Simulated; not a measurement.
The reference is P in the black-P type structure (space group Cmce, No. 64; a = 3.302 Å, b = 10.691 Å, c = 4.467 Å; layered, stacked along the Cartesian y axis). Axes: x, y, z lie along a, b, c of the conventional cell.

Method: DFT with r2SCAN+rVV10, PAW potentials and a 500 eV plane-wave cutoff, no SOC, earlier PAW set.

Base values:

```
Item                            Result
-----------------------------  -------
Pressure                       0.0 GPa
Band gap                          zero
Shortest interatomic distance  2.213 Å
```

Now apply this change: tensor shear ε_yz = +0.69 % (engineering shear γ = 0.0138), atoms relaxed at fixed cell.

### Question
How does this affect the largest internal atomic displacement?

### Answer
The largest internal atomic displacement amounts to 0.014 Å.

### Question
How does this affect the energy relative to the base?

### Answer
The energy stays essentially unchanged.

### Question
What does the calculation give for the pressure after the change?

### Answer
The pressure (mean of the normal stresses, compression positive) is still 0.0 GPa.

### Question
What does the calculation give for the band gap after the change?

### Answer
The band gap is still zero.

### Question
Estimate the effect on the shortest interatomic distance.

### Answer
The shortest interatomic distance stays 2.213 Å.

The cells carry an imposed strain or load. No phonon test of stability was made. Gaps under 0.05 eV, about the width of the smearing, are given as zero. A zero or small gap of P can be the functional's error rather than a property of the material.
